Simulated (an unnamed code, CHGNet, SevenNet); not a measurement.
# LiZnPS₄ (I-4, No. 82): properties by level of theory

```csv
level (code),lattice parameter a (Å),c axis length (Å)
CHGNet 0.3.0,(withheld),(withheld)
SevenNet-l3i5,5.811,(withheld)
PBEsol (unnamed code),5.729,8.876
```

### Question
What belongs in the gaps?

### Answer

- CHGNet 0.3.0, lattice parameter a (Å): 5.740
- CHGNet 0.3.0, c axis length (Å): 9.307
- SevenNet-l3i5, c axis length (Å): 9.109

The unnamed code's density-functional and Hartree–Fock values are scalar-relativistic unless marked +SOC, with PAW data made under PBE.

The computed numbers hold no vibrational or temperature effects.

The unnamed code is an electronic-structure program.
